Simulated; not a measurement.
Adsorption energy and surface dipole of F on the 1x1 (111) surface of ceria (cut with top plane O), one in a 2x2 cell, started at the site 'top Ce', worked from the runs' numbers; total energies count from the potentials' own zero.

Calculation: RPBE, at the PBE geometry (plane waves to 420 eV, PAW).

Set-up: 37 atoms, 7.8 Å thick at the start under the adsorbate (thin: gaps and levels are the slab's own); mesh 3x3x1; 0.01 eV smearing; dipole correction on; single point; on the structure that PBE left under its start's symmetry; spin-polarised, ending with about 1.0 μB a cell, a value that depends on the mesh; orders that need a larger cell were not tried, no spin-orbit, no U, no dispersion correction. The slab shows no gap on its mesh.

| quantity | value |
|---|---|
| slab with the adsorbate | -93553.076 eV |
| clean slab, same cell and mesh | -92744.481 eV |
| reference, ½ F2(g) | -807.793 eV |
| area of the cell | 51.72 Å² |
| change of the step from the bottom to the top vacuum level | 1.269 eV |

Problem. What is the adsorption energy against this reference?

Solution. E(slab + adsorbate) − E(slab) − E(reference) = -0.80 eV, so in this state the adsorbate is more stable than in the reference, at a coverage of 1.93 a nm².

Problem. What dipole does adsorption add to the slab along the outward normal (Helmholtz relation, ε₀ = 0.005526 e/(V·Å))?

Solution. p = −ε₀·A·ΔV = -0.363 e·Å = -1.74 D; its negative end points to the vacuum, which raises the vacuum level.
